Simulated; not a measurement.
The reference is Cu in the fcc (Cu type) structure (space group Fm-3m, No. 225; a = 3.563 Å).

The other end (x = 1) is Au in the fcc (Cu type) structure (space group Fm-3m, No. 225): 17.02 Å³/atom, gap zero.

Level of theory: DFT with PBEsol, PAW potentials and a 420 eV plane-wave cutoff, no spin-orbit coupling, earlier PAW set.

Before the change:

| Item | Value |
|---|---|
| Shortest interatomic distance | 2.520 Å |
| Band gap | zero |

Now apply this change: a fraction x = 0.5 of the Cu sites is given to Au, ordered in a cell of 4 atoms (starting symmetry P4/nmm) and fully relaxed, during which the cell leaves the fcc lattice for another structure.

Tabulated Pauling electronegativity and covalent radius: Cu 1.90, 1.32 Å; Au 2.54, 1.36 Å.

Starting cell:

```yaml
crystal:
  lattice:
    - [0.00000, -1.92048, -1.92048]
    - [0.00000, -1.92048, 1.92048]
    - [-7.68192, 0.00000, 0.00000]
  atoms:
    - { symbol: Cu, position: [0.00000, 0.00000, 0.00000] }
    - { symbol: Au, position: [0.50000, 0.50000, 0.75000] }
    - { symbol: Au, position: [0.00000, 0.00000, 0.50000] }
    - { symbol: Cu, position: [0.50000, 0.50000, 0.25000] }
```

Problem. Estimate the effect on the mixing energy.

Solution. The mixing energy comes out as -0.02 eV/atom (to 0.01 eV only: unlike meshes or grids).

Problem. How does this affect the shortest interatomic distance?

Solution. The shortest interatomic distance drops by 0.0535 Å (2.520 Å → 2.466 Å).

Problem. Estimate the effect on the deviation of the volume from the linear.

Solution. The deviation of the volume from the linear (Vegard-type) interpolation is +0.2 %.

The alloy cell is one ordered arrangement, not a random alloy: it stacks double layers of Cu and Au, unlike the alternating single layers of the known ordered phase CuAu (L1₀). Whether these cells are dynamically stable was not tested. All final runs are without spin polarisation. Under x(Au) = 0.5, 4 atoms, P4/nmm the cell changed shape so far that it is another structure.
